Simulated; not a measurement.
Al vacancy (V_Al) in CoAl (Pm-3m) (start: the Al site; 54-site cell, 4×4×4 shifted sampling), Al-rich (Δμ(Al) = -0.26 eV, bounded by Al5Co2 (P6_3/mmc); only phases computed here count, gases as isolated molecules at 0 K). Level of theory: PBE, PAW (plane waves to 420 eV). In charge state 0 (not spin-polarised) the formation energy is 2.78 eV. The crystal has 4.31 × 10^22 Al sites per cm³.

Problem. Estimate the equilibrium concentration at 900 K in the dilute limit, leaving out vibrational entropy and degeneracy.

Solution. kT = 0.0776 eV; c = N exp(−E_f / kT) = 4.31 × 10^22 × exp(−35.8) ≈ 1 × 10^7 cm^-3. An error of 0.2 eV in E_f moves this by a factor of 13.
